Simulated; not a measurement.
```xyz
12
Lattice="4.3710 0.0000 0.0000 -2.1855 3.7854 0.0000 0.0000 0.0000 21.4608" Properties=species:S:1:pos:R:3 pbc="T T T"
In     0.0000     0.0000    -0.0008
As     0.0000     0.0000     2.6875
In     0.0000     5.0472     3.5812
As     0.0000     5.0472     6.2583
In     0.0000     2.5236     7.1526
As     0.0000     2.5236     9.8298
In     0.0000     0.0000    10.7296
As     0.0000     0.0000    13.4178
In     0.0000     2.5236    14.3116
As     0.0000     2.5236    16.9887
In     0.0000     5.0472    17.8830
As     0.0000     5.0472    20.5602
```

Values marked by level come from PBE (plane waves to 420 eV, PAW); HSE06 (plane waves to 420 eV, PAW). Geometries and values that name no level are of the first. Spin–orbit coupling is left out; PBE gaps are too small against experiment. Its k-point mesh 12×12×2, Fermi–Dirac width 0.01 eV. HSE06 ran on meshes of its own (6×6×1); its edges and gaps are taken over the mesh and over extra points off it, mostly where PBE has its edges.

Problem. Which polytype is this, and how does it compare with the cubic form?

Solution. InAs 6H (hcchcc), stacking ACBABC, hexagonality 33 %, space group P6_3mc (a stacking that need not occur in nature); +2.9 meV/atom against 3C, layer spacing over a = 0.8183 (ideal 0.8165), HSE06 gap 0.14 eV.
